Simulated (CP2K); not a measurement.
# Several settings converged on ZnTe (R3m, 2 atoms in the cell)

```yaml
crystal:
  lattice:
    - [4.30041, 0.00000, 0.00000]
    - [2.15021, 3.72426, 0.00000]
    - [2.15021, 1.24142, 3.51127]
  atoms:
    - { symbol: Zn, position: [0.00475, 0.00475, 0.00475] }
    - { symbol: Te, position: [0.25000, 0.25000, 0.25000] }
```

Base method: CP2K 2026.2 with PBE, GPW, DZVP-MOLOPT-SR-GTH basis, GTH-PBE potentials (GTH_POTENTIALS).

Base settings: CUTOFF = 600 Ry; REL_CUTOFF = 40 Ry; SMEAR/METHOD = FERMI_DIRAC; ELECTRONIC_TEMPERATURE = 580.23 K; KPOINTS/SCHEME = MONKHORST-PACK 3 3 3; XC_FUNCTIONAL = PBE; Zn/BASIS_SET = DZVP-MOLOPT-SR-GTH-q12; Zn/POTENTIAL = GTH-PBE-q12; Te/BASIS_SET = DZVP-MOLOPT-SR-GTH-q6; Te/POTENTIAL = GTH-PBE-q6.

Core times come from one kind of shared machine, to one figure; runs under 30 s give none.

**The setting basis**

Level of the last step: DFT PBE, GPW, TZV2P-MOLOPT-PBE-GTH basis, GTH-PBE potentials (POTENTIAL_UZH).

Moved along: Zn/BASIS_SET, Te/BASIS_SET, and with them the potentials: the MOLOPT-SR sets run with those of GTH_POTENTIALS, the MOLOPT-PBE sets with those of POTENTIAL_UZH. Differences between the two families thus mix basis and potential.

The second cell is the first with its lattice scaled by 0.98.

The mesh stays at the base's, so the ladder's end is converged at best in this setting alone.

The sets are ordered by size and need not be nested.

Only quantities that move along the ladder and can be compared are tabulated; the gap is left out on so coarse a mesh.

| basis (functions) | energy of the compressed cell less the first (meV/atom) | pressure (GPa) | largest difference of a force vector from the last step's (eV/Å) |
|---|---|---|---|
| SZV-MOLOPT-SR-GTH-q12; SZV-MOLOPT-SR-GTH-q6 (13) | 83.94 | 5.88 | 0.094 |
| DZVP-MOLOPT-PBE-GTH-q12; DZVP-MOLOPT-PBE-GTH-q6 (38) | 65.16 | 4.32 | 0.012 |
| DZVP-MOLOPT-SR-GTH-q12; DZVP-MOLOPT-SR-GTH-q6 (38) | 67.39 | 4.52 | 0.010 |
| TZVP-MOLOPT-PBE-GTH-q12; TZVP-MOLOPT-PBE-GTH-q6 (51) | 65.22 | 4.34 | 0.005 |
| TZVP-MOLOPT-SR-GTH-q12; TZVP-MOLOPT-SR-GTH-q6 (51) | 66.61 | 4.48 | 0.005 |
| TZV2P-MOLOPT-SR-GTH-q12; TZV2P-MOLOPT-SR-GTH-q6 (63) | 65.70 | 4.39 | 0.004 |
| TZV2P-MOLOPT-PBE-GTH-q12; TZV2P-MOLOPT-PBE-GTH-q6 (70) | 63.00 | 4.15 | 0.000 |

Coarsest basis (functions) that holds the pressure within 1 GPa of the last step, with all finer ones: DZVP-MOLOPT-PBE-GTH-q12; DZVP-MOLOPT-PBE-GTH-q6 (38); the step before is off by 1.7 GPa.

Coarsest basis (functions) that holds the forces within 0.02 eV/Å of the last step, with all finer ones: DZVP-MOLOPT-PBE-GTH-q12; DZVP-MOLOPT-PBE-GTH-q6 (38); the step before is off by 0.094 eV/Å.

Coarsest basis (functions) that holds the energy of the compressed cell less the first within 2 meV/atom: not settled: the last two steps still differ by 2.7 meV/atom, over half the tolerance, so the ladder does not show it.

**The relaxed cell against the cutoff**

On ZnTe (F-43m, 2 atoms in the cell): atoms on their sites.

In this ladder: EPS_SCF = 1e-07; EXTRAPOLATION = USE_GUESS; MAX_FORCE = 0.00039; RMS_FORCE = 0.00026; EXTERNAL_PRESSURE = 0 GPa.

The mesh stays at the base's, so the ladder's end is converged at best in this setting alone.

Only quantities that move along the ladder and can be compared are tabulated; the gap is left out on so coarse a mesh.

| CUTOFF | relaxed volume (Å³/atom) | relaxation steps | core time / last (rough) |
|---|---|---|---|
| 300 Ry | 31.428 | 31 | 0.7 |
| 360 Ry | 30.899 | 28 | 1.0 |
| 420 Ry | 30.686 | 17 | 0.4 |
| 510 Ry | 30.689 | 17 | 0.6 |
| 600 Ry | 30.695 | 18 | 0.5 |
| 720 Ry | 30.696 | 18 | 0.6 |
| 900 Ry | 30.688 | 18 | 0.6 |
| 1200 Ry | 30.693 | 18 | 1 |

Coarsest CUTOFF that holds the relaxed volume within 0.153 Å³/atom of the last step, with all finer ones: 420 Ry, at about 0.4 of the last step's time; the step before is off by 0.21 Å³/atom.

At the lowest cutoff the cell relaxes to a volume 2.4 % larger than at the highest.

On the base run: the starting cell has typed, rounded lattice constants, without a prior relaxation at this level. Its lattice was rescaled by up to half a per cent. One atom was moved a little off its site on purpose. Values carry the incompleteness of an atom-centred basis.
